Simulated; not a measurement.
# Worked sum: reaction energy

This concerns the reaction energy. Reaction: SnSe2 (CdI2 type) + 1/2 H2 (gas) → SnHSe2 (P3m1). Negative: the products are lower in energy.

SnHSe2 (P3m1), 4 atoms in the cell; this is a structure built by hand that this text hasn't matched to a measured one; metallic (partly filled levels) with PBE. Conventional cell: a = b = 4.156 Å, c = 6.019 Å, α = β = 90.00°, γ = 120.00°.

SnSe2 (CdI2 type, P-3m1), 3 atoms in the cell. Conventional cell: a = b = 3.838 Å, c = 6.017 Å, α = β = 90.00°, γ = 120.00°.

Setting: static, neutral cells (PAW) whose structures rest at the PBE+D3(BJ) level. The program runs with its default PAW set. Other levels take these structures, unless marked own geometry. The runs are scalar-relativistic, without spin-orbit coupling.

Total energies of the cells in eV, at zero smearing width. They compare only within one column; the weights balance every element.

```csv
cell,atoms,weight,PBE+D3(BJ),r2SCAN+D4 (own geometry)
SnHSe2 (P3m1),4,+2,-16979.55573,-17011.61070
SnSe2 (CdI2 type),3,−2,-16964.42267,-16996.56713
H2 (gas),2,−1,-31.74691,-31.89183
```

PBE+D3(BJ): 2 × (-16979.55573) − 2 × (-16964.42267) − (-31.74691) = 1.481 eV; dividing by 2 gives 0.74 eV.

r2SCAN+D4 (own geometry): 2 × (-17011.61070) − 2 × (-16996.56713) − (-31.89183) = 1.805 eV; dividing by 2 gives 0.90 eV.

What follows from the PBE+D3(BJ) value: Per mole of the reaction as written, 0.740 eV × 96.485 = 71.4 kJ.
